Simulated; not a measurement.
(SrTiO3)6/(SrZrO3)1 cubic perovskite (001) superlattice on SrTiO3 (SrZrO3 held in this type, which need not be the stable form; untilted and non-polar, as the cell's symmetry holds it, where a distortion can lie lower), space group P4/mmm.

```xyz
35
Lattice="3.9365 0.0000 0.0000 0.0000 3.9365 0.0000 0.0000 0.0000 27.9263" Properties=species:S:1:pos:R:3 pbc="T T T"
Sr     0.0000     0.0000     0.0220
O      1.9682     1.9682    -0.0049
Ti     1.9682     1.9682     1.9486
O      1.9682     0.0000     1.9538
O      0.0000     1.9682     1.9538
Sr     0.0000     0.0000     3.9380
O      1.9682     1.9682     3.9283
Ti     1.9682     1.9682     5.8941
O      1.9682     0.0000     5.8956
O      0.0000     1.9682     5.8956
Sr     0.0000     0.0000     7.8668
O      1.9682     1.9682     7.8647
Ti     1.9682     1.9682     9.8325
O      1.9682     0.0000     9.8328
O      0.0000     1.9682     9.8328
Sr     0.0000     0.0000    11.8011
O      1.9682     1.9682    11.8011
Ti     1.9682     1.9682    13.7697
O      1.9682     0.0000    13.7695
O      0.0000     1.9682    13.7695
Sr     0.0000     0.0000    15.7354
O      1.9682     1.9682    15.7375
Ti     1.9682     1.9682    17.7082
O      1.9682     0.0000    17.7066
O      0.0000     1.9682    17.7066
Sr     0.0000     0.0000    19.6642
O      1.9682     1.9682    19.6739
Ti     1.9682     1.9682    21.6536
O      1.9682     0.0000    21.6485
O      0.0000     1.9682    21.6485
Sr     0.0000     0.0000    23.5802
O      1.9682     1.9682    23.6071
Zr     1.9682     1.9682    25.7643
O      1.9682     0.0000    25.7643
O      0.0000     1.9682    25.7643
```

Calculation: PBE (plane waves to 420 eV, PAW). No spin–orbit coupling; the runs are not spin-polarised; PBE gaps are too small against experiment. Its k-point mesh 6×6×1, Fermi–Dirac width 0.01 eV.

Q: List the levels next to the gap at Γ of this cell's own (folded) zone, from the top of the valence band (the table ends after a fixed count of bands, which can cut a degenerate set).

A: 
| band | E − E_v (eV) |
|---|---|
| v4 | -0.418 |
| v3 | -0.418 |
| v2 | -0.217 |
| v1 | -0.217 |
| c1 | 1.809 |
| c2 | 1.817 |
| c3 | 1.849 |
| c4 | 1.886 |
